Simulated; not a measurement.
# Stacking variants in hypothetical CdI2 type TaO2

Take TaO2 in the CdI2 type structure (space group P-3m1, No. 164; a = 2.997 Å, c = 4.641 Å; a hypothetical phase, not in the database extracts checked; layered, stacked along the Cartesian z axis) as the base.

Each stacking is fully relaxed; a/√3 is a third of the long diagonal of a hexagonal layer's cell, and shifts in brackets are in units of the in-plane vectors.

Method: PBEsol-D3(BJ), PAW, 420 eV (no spin-orbit coupling).

Notes on the quantities. energy relative to the base: σ→0; to 0.01 eV only: unlike meshes or grids.

```tsv
case	volume per atom	energy relative to the base
base	12.03 Å³	0.00 eV/atom
two layers a cell, second turned by 180° and shifted by a/√3 one way, start P6_3mc	12.02 Å³	0.00 eV/atom
two layers a cell, second turned by 180° and not shifted, start P6_3/mmc	13.05 Å³	+0.02 eV/atom
two layers a cell, second shifted by a/√3 one way, start P-3m1	12.49 Å³	+0.01 eV/atom
one layer a cell, next layer shifted by a/√3 one way, start R-3m	11.84 Å³	-0.01 eV/atom
one layer a cell, next layer shifted by a/√3 the other way, start R-3m	13.11 Å³	+0.02 eV/atom
```

Stability against distortions was not tested. No Hubbard U is applied, and correlation can decide whether such a compound is a metal. The final runs are not spin-polarised. An odd electron count without spin: TaO2.
